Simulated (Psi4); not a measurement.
Psi4 1.11, PBE0/def2-svp, scf_type pk: N[Si@H]([SiH3])CF, 13 atoms. The geometry is a generated start, not checked to be a minimum at this level.

```yaml
task: energy
method: pbe0
basis: def2-svp
memory: 7 GB
e_convergence: 1e-08
d_convergence: 1e-07
guess: auto, which took SAD (default)
diis_max_vecs: 10 (default)
scf_initial_accelerator: adiis (default)
dft_radial_points: 75 (default)
dft_spherical_points: 302 (default)
basis_functions: 118
grid_points: 278599
```

```xyz
13

N     -1.0245    -1.6193     0.4292
Si    -0.1963    -0.3380    -0.3596
Si     1.8316     0.2070     0.6496
C     -1.1948     1.2145    -0.4363
F     -0.5430     2.1365    -1.1993
H     -0.4199    -2.4390     0.4756
H     -1.8226    -1.9081    -0.1347
H      0.0511    -0.8879    -1.7150
H      2.6102     1.1655    -0.1793
H      1.5966     0.8008     1.9941
H      2.6412    -1.0315     0.8212
H     -2.1720     1.0435    -0.8969
H     -1.3575     1.6561     0.5511
```
Charge 0, spin multiplicity 1.

The reference run uses exact four-centre integrals (scf_type = pk). Each setting ran once; only counts and results are compared.

Measured:

```tsv
setting	energy against the reference
scf_type = cd, cholesky_tolerance = 1e-06	under 0.001 meV/atom
scf_type = cd, cholesky_tolerance = 0.0001 (default)	−2.2 meV/atom
scf_type = cd, cholesky_tolerance = 0.001	−3.4 meV/atom
scf_type = cd, cholesky_tolerance = 0.01	+8.8 meV/atom
```

Task: Estimate the difference from the reference for scf_type = cd, cholesky_tolerance = 1e-05.

Result: energy against the reference: −0.27 meV/atom. Total energies are compared; such shifts often cancel in part in energy differences.
